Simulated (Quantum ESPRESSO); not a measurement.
Several settings converged on Ca3BiP (P4mm, 5 atoms in the cell)

```yaml
crystal:
  lattice:
    - [5.40122, 0.00000, 0.00000]
    - [0.00000, 5.40122, 0.00000]
    - [0.00000, 0.00000, 5.40122]
  atoms:
    - { symbol: Ca, position: [0.00926, 0.50000, 0.50000] }
    - { symbol: Ca, position: [0.50000, 0.00000, 0.50000] }
    - { symbol: Ca, position: [0.50000, 0.50000, 0.00000] }
    - { symbol: Bi, position: [0.00000, 0.00000, 0.00000] }
    - { symbol: P, position: [0.50000, 0.50000, 0.50000] }
```

Base method: PBEsol, PseudoDojo standard norm-conserving (PBESOL) pseudopotentials (plane waves; Quantum ESPRESSO).

Base settings: ecutwfc = 70 Ry; occupations = smearing; smearing = fermi-dirac; degauss = 0.0073499 Ry; potentials = {Ca: Ca.upf, Bi: Bi.upf, P: P.upf}; K_POINTS = automatic 2 2 2 0 0 0; conv_thr = 1e-10 Ry.

The count of work is k-points × plane waves × bands × iterations; it is no time. Core times come from one kind of shared machine, to one figure; runs under 30 s give none.

**The plane-wave cutoff**

The second cell is the first with its lattice scaled by 0.98.

The mesh stays at the base's, so the ladder's end is converged at best in this setting alone.

Only quantities that move along the ladder and can be compared are tabulated.

| ecutwfc | free energy less the last step's (meV/atom) | energy of the compressed cell less the first (meV/atom) | pressure (GPa) | largest difference of a force vector from the last step's (eV/Å) | count of work / last | core time / last (rough) |
|---|---|---|---|---|---|---|
| 24 Ry | 11253.49 | -14.41 | -147.85 | 0.054 | 0.055 | – |
| 32 Ry | 2839.65 | -25.76 | -57.36 | 0.026 | 0.083 | – |
| 38 Ry | 843.26 | 27.97 | -22.49 | 0.010 | 0.11 | – |
| 49 Ry | 68.10 | 16.21 | -2.74 | 0.001 | 0.16 | – |
| 63 Ry | 1.42 | 14.69 | -0.01 | 0.000 | 0.23 | – |
| 70 Ry | 0.35 | 14.67 | 0.07 | 0.000 | 0.27 | 0.2 |
| 84 Ry | 0.24 | 14.67 | 0.08 | 0.000 | 0.35 | 0.3 |
| 105 Ry | 0.14 | 14.67 | 0.08 | 0.000 | 0.49 | 0.4 |
| 168 Ry | 0.00 | 14.67 | 0.08 | 0.000 | 1.0 | 1 |

Coarsest ecutwfc that holds the free energy within 5 meV/atom of the last step, with all finer ones: 63 Ry, at 0.23 of the last step's count of work; the step before is off by 68 meV/atom.

Coarsest ecutwfc that holds the pressure within 0.5 GPa of the last step, with all finer ones: 63 Ry, at 0.23 of the last step's count of work; the step before is off by 2.8 GPa.

Coarsest ecutwfc that holds the energy of the compressed cell less the first within 0.2 meV/atom of the last step, with all finer ones: 63 Ry, at 0.23 of the last step's count of work; the step before is off by 1.5 meV/atom.

The energy difference between the two cells stays within 1 meV/atom of the last step's from 63 Ry on, the total only from 70 Ry on: much of the error is common to both cells and cancels.

At the lowest cutoff the pressure lies 148 GPa under the last step's, the usual sign of Pulay stress in an incomplete plane-wave basis.

**The cutoff for other potential files**

Level: DFT, PBEsol, plane waves, SSSP 1.1.2 efficiency (PBE) pseudopotentials.

In this ladder: pseudopotentials = {Ca: Ca_pbe_v1.uspp.F.UPF, Bi: Bi_pbe_v1.uspp.F.UPF, P: P.pbe-n-rrkjus_psl.1.0.0.UPF}; input_dft = pbesol. Moved along: ecutrho.

The second cell is the first with its lattice scaled by 0.98.

The mesh stays at the base's, so the ladder's end is converged at best in this setting alone.

Only quantities that move along the ladder and can be compared are tabulated.

```tsv
ecutwfc	free energy less the last step's (meV/atom)	energy of the compressed cell less the first (meV/atom)	pressure (GPa)	largest difference of a force vector from the last step's (eV/Å)	count of work / last	core time / last (rough)
18 Ry	287.10	20.04	-6.82	0.011	0.099	–
22 Ry	74.18	15.49	-1.59	0.002	0.14	–
28 Ry	16.54	16.41	0.05	0.000	0.21	0.2
34 Ry	13.80	16.42	0.16	0.000	0.28	0.3
40 Ry	7.75	16.46	0.07	0.000	0.36	0.4
48 Ry	3.27	16.50	0.20	0.000	0.47	0.5
60 Ry	1.61	16.52	0.18	0.000	0.65	0.7
80 Ry	0.00	16.47	0.21	0.000	1.0	1
```

Coarsest ecutwfc that holds the forces within 0.01 eV/Å of the last step, with all finer ones: 22 Ry, at 0.14 of the last step's count of work; the step before is off by 0.011 eV/Å.

Coarsest ecutwfc that holds the pressure within 1 GPa of the last step, with all finer ones: 28 Ry, at 0.21 of the last step's count of work and about 0.2 of the last step's time; the step before is off by 1.8 GPa.

Coarsest ecutwfc that holds the energy of the compressed cell less the first within 0.2 meV/atom of the last step, with all finer ones: 28 Ry, at 0.21 of the last step's count of work and about 0.2 of the last step's time; the step before is off by 0.98 meV/atom.

At the lowest cutoff the pressure lies 7.0 GPa under the last step's, the usual sign of Pulay stress in an incomplete plane-wave basis.

**The relaxed cell against the cutoff**

On Ca3BiP (Pm-3m, 5 atoms in the cell): atoms on their sites.

In this ladder: calculation = vc-relax; tprnfor = default; tstress = default.

The mesh stays at the base's, so the ladder's end is converged at best in this setting alone.

Only quantities that move along the ladder and can be compared are tabulated.

| ecutwfc | relaxed volume (Å³/atom) | relaxation steps | core time / last (rough) |
|---|---|---|---|
| 35 Ry | 24.248 | 3 | 0.2 |
| 42 Ry | 27.629 | 3 | 0.3 |
| 49 Ry | 29.977 | 4 | 0.3 |
| 60 Ry | 31.401 | 3 | 0.4 |
| 70 Ry | 31.514 | 0 | 0.2 |
| 105 Ry | 31.523 | 1 | 0.6 |
| 140 Ry | 31.522 | 1 | 1 |

Coarsest ecutwfc that holds the relaxed volume within 0.032 Å³/atom of the last step, with all finer ones: 70 Ry; the step before is off by 0.12 Å³/atom. At 70 Ry the run took no relaxation step, so its volume is that of the starting cell, and its short time is no measure of what a relaxation costs at this cutoff.

At the lowest cutoff the cell relaxes to a volume 23 % smaller than at the highest.

On the base run: the starting cell comes from a database of computed structures (which also holds hypothetical and non-ambient phases and stackings), without a prior relaxation at this level. Its lattice was rescaled by up to half a per cent. One atom was moved a little off its site on purpose. The run gives no clean gap (levels at the Fermi energy touch, overlap or are partly filled at this smearing), which alone does not show that the compound is a metal. Without a gap this mesh is coarse (it stands for a supercell whose shortest vector is 11 Å).
